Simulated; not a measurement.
The starting structures come from a database of crystals and need not be the phases stable at ambient conditions.

# Evanescent states of BaPb2BrF5 (P4/nmm, not sure to be the ambient phase, 18 atoms a cell, 19.3 Å³ an atom) along the normal of (001)

Method: r2SCAN (plane waves, PAW).

No gap correction and no spin-orbit coupling.

Energies count from the valence-band top; κ is the least over a 6×6 mesh across the current.

| E (eV) | κ (1/Å) | where |
|---|---|---|
| 0.09 | 0.234 | Γ |
| 0.27 | 0.283 | Γ |
| 0.45 | 0.311 | Γ |
| 0.63 | 0.329 | Γ |
| 0.81 | 0.340 | Γ |
| 0.99 | [?] | Γ |
| 1.17 | [?] | Γ |
| 1.35 | [?] | Γ |
| 1.53 | [?] | Γ |
| 1.71 | [?] | Γ |
| 1.89 | [?] | Γ |
| 2.07 | [?] | Γ |
| 2.25 | [?] | Γ |
| 2.43 | [?] | Γ |
| 2.61 | [?] | Γ |
| 2.79 | [?] | Γ |
| 2.97 | 0.261 | Γ |
| 3.15 | 0.237 | Γ |
| 3.33 | 0.206 | Γ |
| 3.51 | 0.164 | Γ |
| 3.69 | 0.095 | Γ |

**Question.** Fill in the missing entries.

**Answer.** 
- 0.99, κ (1/Å): 0.347
- 1.17, κ (1/Å): 0.351
- 1.35, κ (1/Å): 0.351
- 1.53, κ (1/Å): 0.350
- 1.71, κ (1/Å): 0.346
- 1.89, κ (1/Å): 0.341
- 2.07, κ (1/Å): 0.333
- 2.25, κ (1/Å): 0.324
- 2.43, κ (1/Å): 0.312
- 2.61, κ (1/Å): 0.298
- 2.79, κ (1/Å): 0.281
